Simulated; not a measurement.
We consider SnS (Cmcm, No. 63, 4 atoms in the cell; start COD 9008295; cell measured at 905 K), described by r²SCAN (PAW).

Settings: plane-wave cutoff 560 eV, 10×10×8 k mesh (along the axes of the cell as run), Fermi–Dirac smearing 0.01 eV, scalar-relativistic PAW data made under PBE.

Cell (relaxed at this level):

Space group Cmcm (No. 63); a = 4.0858 Å, b = 11.8178 Å, c = 4.0890 Å, α = β = γ = 90.00°

```csv
atom,site,symmetry,x,y,z
Sn,4c,m2m,0.0000,0.1279,0.2500
S,4c,m2m,0.0000,0.3454,0.2500
```
(The calculation used a cell of 4 atoms; values per cell refer to that cell.)

Predict the band gap and Γ–Γ gap.


band gap: 0.48 eV (on the SCF k mesh)
Γ–Γ gap: 4.49 eV

Note: the relaxation could not lower the start's symmetry, so the cell can be a saddle point above a distorted one; the cell has widely spaced layers and the level no dispersion term, so their spacing and the moduli can rest on weak binding.

Spin–orbit coupling is not included.

Computed values are for the static lattice.

The program is an electronic-structure code.
